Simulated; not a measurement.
Consider Cl vacancy in RbCl (Fm-3m), charge state +1. Calculation: PBE, PAW (plane waves to 420 eV).

The input:

Input:
```yaml
crystal:
  lattice:
    - [13.39291992, 0.0, 0.0]
    - [0.0, 13.39291992, 0.0]
    - [0.0, 0.0, 13.39291992]
  atoms:
    - { symbol: Rb, position: [-0.010899, 0.0005976, 0.0003494] }
    - { symbol: Rb, position: [-0.0023028, 0.0000701, 0.5004062] }
    - { symbol: Rb, position: [-0.0016679, 0.5007005, -0.0005265] }
    - { symbol: Rb, position: [-0.0008839, 0.500355, 0.4996892] }
    - { symbol: Rb, position: [0.5091023, -0.0005312, -0.0005161] }
    - { symbol: Rb, position: [0.5016385, 0.0000571, 0.4995537] }
    - { symbol: Rb, position: [0.5021993, 0.499766, 0.0005317] }
    - { symbol: Rb, position: [0.5007484, 0.4998592, 0.5005456] }
    - { symbol: Cl, position: [0.2499084, 0.0000669, 0.4997059] }
    - { symbol: Cl, position: [0.2500913, 0.4997022, 0.0003288] }
    - { symbol: Cl, position: [0.2497786, 0.4997261, 0.5004149] }
    - { symbol: Cl, position: [0.7491744, -0.0002464, 0.0000761] }
    - { symbol: Cl, position: [0.7497037, 0.0001565, 0.499953] }
    - { symbol: Cl, position: [0.7503465, 0.5000927, 0.0003624] }
    - { symbol: Cl, position: [0.7499302, 0.4999064, 0.5007321] }
    - { symbol: Rb, position: [-0.0025241, 0.2520703, 0.2517138] }
    - { symbol: Rb, position: [-0.0009695, 0.2521696, 0.7485793] }
    - { symbol: Rb, position: [-0.0023596, 0.7488469, 0.2512325] }
    - { symbol: Rb, position: [-0.002006, 0.7495444, 0.7483231] }
    - { symbol: Rb, position: [0.5010394, 0.2513204, 0.2511335] }
    - { symbol: Rb, position: [0.5009533, 0.2521634, 0.7487759] }
    - { symbol: Rb, position: [0.5010415, 0.7485839, 0.2518688] }
    - { symbol: Rb, position: [0.5011609, 0.7494259, 0.7485696] }
    - { symbol: Cl, position: [0.2491941, 0.2466048, 0.246254] }
    - { symbol: Cl, position: [0.2506503, 0.2460071, 0.7542048] }
    - { symbol: Cl, position: [0.2488669, 0.7535357, 0.2465744] }
    - { symbol: Cl, position: [0.2496694, 0.7541483, 0.7541218] }
    - { symbol: Cl, position: [0.7495128, 0.2481624, 0.2482121] }
    - { symbol: Cl, position: [0.7498389, 0.2495794, 0.7502243] }
    - { symbol: Cl, position: [0.7493548, 0.7509979, 0.2496611] }
    - { symbol: Cl, position: [0.7497469, 0.7519246, 0.7516873] }
    - { symbol: Rb, position: [0.2490649, -0.0001049, 0.2605881] }
    - { symbol: Rb, position: [0.2497921, 0.0001368, 0.7380908] }
    - { symbol: Rb, position: [0.2493243, 0.5001831, 0.252404] }
    - { symbol: Rb, position: [0.2491248, 0.5002904, 0.7480014] }
    - { symbol: Rb, position: [0.749111, -0.00062, 0.2519455] }
    - { symbol: Rb, position: [0.7495254, 0.0013083, 0.7481544] }
    - { symbol: Rb, position: [0.7495781, 0.499887, 0.2506422] }
    - { symbol: Rb, position: [0.7491798, 0.5001557, 0.750362] }
    - { symbol: Cl, position: [0.0028449, 0.0010487, 0.2469792] }
    - { symbol: Cl, position: [0.0032987, 0.0008873, 0.7537751] }
    - { symbol: Cl, position: [0.0003832, 0.5003006, 0.2482036] }
    - { symbol: Cl, position: [0.0006208, 0.5009788, 0.750847] }
    - { symbol: Cl, position: [0.4950142, -0.0005275, 0.2453137] }
    - { symbol: Cl, position: [0.4958637, 0.0005984, 0.7532853] }
    - { symbol: Cl, position: [0.4984066, 0.4998868, 0.249345] }
    - { symbol: Cl, position: [0.4979684, 0.5007413, 0.7515817] }
    - { symbol: Rb, position: [0.2500757, 0.2607443, 0.0007924] }
    - { symbol: Rb, position: [0.2506704, 0.2519404, 0.4996455] }
    - { symbol: Rb, position: [0.2495541, 0.7386179, 0.0003392] }
    - { symbol: Rb, position: [0.2498589, 0.7476183, 0.5001022] }
    - { symbol: Rb, position: [0.7504259, 0.2513844, -0.0006609] }
    - { symbol: Rb, position: [0.7502894, 0.2504916, 0.4994567] }
    - { symbol: Rb, position: [0.7491509, 0.7482743, 0.000573] }
    - { symbol: Rb, position: [0.7497021, 0.7495437, 0.5008093] }
    - { symbol: Cl, position: [0.003755, 0.2467108, -0.0003892] }
    - { symbol: Cl, position: [0.0017984, 0.2488904, 0.5005691] }
    - { symbol: Cl, position: [0.0029324, 0.7544774, 0.0000498] }
    - { symbol: Cl, position: [0.0011988, 0.7513144, 0.5000002] }
    - { symbol: Cl, position: [0.496284, 0.2459628, 0.0002604] }
    - { symbol: Cl, position: [0.4990647, 0.2485604, 0.4998622] }
    - { symbol: Cl, position: [0.4956765, 0.753621, 0.0002642] }
    - { symbol: Cl, position: [0.4982728, 0.7512452, 0.5001698] }
  symmetry: { detect: false }
basis:
  ecutwfc: 420
  ecutrho_ratio: 4
  xc_grid: 2
kpoints:
  mp_grid: { grid: [1, 1, 1] }
hamiltonian:
  xc: pbe
  dispersion: none
  pseudopotentials: { kind: paw }
total_charge: 1
scf:
  occupations: { method: fermi_dirac, width: 0.01 }
  n_extra_bands: 20
  lower_state_search: "off"
relax:
  f_tol: 0.025
  max_steps: 70
  adjacent_minimum: "off"
  escape_saddle: false
output:
  forces: true
```

Output (shortened: later set-up and iteration lines, positions, band rows, forces cut):

```
Relaxation: its limit of steps is 70 (relax.max_steps)
WARN dft: RAYON_NUM_THREADS=4 ignored (pool sized by the plan → 4); use --threads N
Pseudopotentials: kind: paw
Pseudopotential: Rb, paw, valence charge 9
Pseudopotential: Cl, paw, valence charge 7
Functional definition: PBE
Crystal: 63 atoms, lattice volume = 2402.292 Å³
Basis set: ecut = 420 eV, 46897 PW (Γ), exchange–correlation on 180×180×180 points (8 copies of the dense FFT grid, shifted against one another)
Bands: 272, of which v1, the nominal top of the filled ones, is band 252 counted from 1 (251 counted from 0)
Symmetry: 1 space group operations
k-points: 1
Initial density: superposition of atomic densities (neutral atoms scaled as one to the charged cell's electrons …
Initial wavefunctions: pseudopotential atomic-orbital guess
Eigensolver: davidson (1 slots, one band per worker (no LLC map))
Functional: x = pbe(κ = 0.804, μ = 0.2195149727645171), c = pbe(β = 0.06672455060314922)
SCF iter   1: F=—  HF=-138145.139552 eV  |F-HF|=—  |Δ(HF+E_count)|=         —  Δρ=1.48e-3  dr2=1.42e-1  ethr=1.77e-3  ⟨swp⟩=9.0  Hψ=1204  notcnv=0
all-band conjugate gradients solve this SCF's bands
preconditioner: auto → Resta (q_TF=auto, 2.103 Å⁻¹)
SCF iter   2: F=—  HF=-138145.112828 eV  |F-HF|=—  |Δ(HF+E_count)|=   2.67e-2  Δρ=6.19e-4  dr2=4.09e-2  ethr=2.82e-5  ⟨swp⟩=3.0  Hψ=535  notcnv=0  defer=15
SCF iter   3: F=—  HF=-138145.110095 eV  |F-HF|=—  |Δ(HF+E_count)|=   2.73e-3  Δρ=1.99e-4  dr2=4.69e-3  ethr=8.12e-6  ⟨swp⟩=3.0  Hψ=456  notcnv=0  defer=15
SCF iter   4: F=—  HF=-138145.113311 eV  |F-HF|=—  |Δ(HF+E_count)|=   3.22e-3  Δρ=6.57e-5  dr2=2.73e-4  ethr=9.31e-7  ⟨swp⟩=3.0  Hψ=468  notcnv=0  defer=15
SCF iter   5: F=—  HF=-138145.113417 eV  |F-HF|=—  |Δ(HF+E_count)|=   1.06e-4  Δρ=2.66e-5  dr2=2.73e-5  ethr=5.42e-8  ⟨swp⟩=2.0  Hψ=482  notcnv=0  defer=15
SCF iter   6: F=-138145.113393 eV  HF=-138145.113397 eV  |F-HF|=4.47e-6  |Δ(HF+E_count)|=   1.98e-5  Δρ=6.51e-6  dr2=2.04e-6  ethr=3.10e-9  ⟨swp⟩=4.0  Hψ=907  notcnv=0
SCF 1 converged in 6 iterations: F = -138145.113393 eV  dr2 = 2.04e-6
relax step   1: F+E_penalty+E_count = -138145.11339269 eV  Δ(F+E_penalty+E_count) = +0.000e0 eV  Δτ_max = 0.0000 Å  (6 SCF iters, dr2 threshold 1.56e-5 eV, accepted)
density extrapolation: transplant  |δρ|_rms = 1.880e-2 e/Å³  SAD shift = 1.474e-2 e/Å³
SCF 2 converged in 6 iterations: F = -138145.150906 eV  dr2 = 8.56e-8
relax step   2: F+E_penalty+E_count = -138145.15090575 eV  Δ(F+E_penalty+E_count) = -3.751e-2 eV  Δτ_max = 0.0748 Å  (6 SCF iters, dr2 threshold 1.72e-6 eV, accepted)
SCF 3 converged in 3 iterations: F = -138145.150906 eV  dr2 = 9.76e-8
relax step   3: F+E_penalty+E_count = -138145.15090574 eV  Δ(F+E_penalty+E_count) = +1.196e-8 eV  Δτ_max = 0.0000 Å  (3 SCF iters, accepted)
SCF converged after 3 iterations
Stability not checked (too_few_readings)
Free energy (F): -138145.150906 eV
Harris-Foulkes:  -138145.150906 eV  (|F-HF|=1.00e-7)
Internal energy: -138145.150906 eV  (E = F + TS)
E sigma→0 (E₀):  -138145.150906 eV
Fermi energy:    2.867943 eV
--- Per-component energies (eV) ---
  E_band       = -3579.234148
  E_kinetic    = 11175.981131
  E_local      = -26920.041177  (includes V_loc(G=0)·N_el)
  E_nonlocal   = 6418.281747
  E_hartree    = 7513.898135
  E_xc         = -7524.549329
  E_vxc        = -8194.712234  (∫ρ·V_xc dr)
  E_paw        = -104214.505023  (= ΣΔE_a)
  E_vpaw       = -1086.543224  (= ΣTr[D̂ρ^β])
  E_aug_tail   = 0.002756  (compensation charges beyond the density's cutoff)
  E_ewald      = -24594.219145
  E_smearing   = -0.000000  (= −TS)
  E_closure    = -0.000000  (closes the sum)
  E_deformation_potential = 9.253460  (in the stress; not in F)
  Σ components = -138145.150906   (vs F -138145.150906, Δ=0.00e0)
  [band-id]    e_kinetic+e_local+e_nonlocal+2·e_hartree+e_vxc+e_vpaw+e_augmentation_tail = -3579.234731   (vs E_band -3579.234148, Δ=-5.82e-4)
--- Band table ---
  band table: none
--- Relaxed structure (3 steps of the walk, 3 accepted, 0 SCFs on fresh bases) ---
```
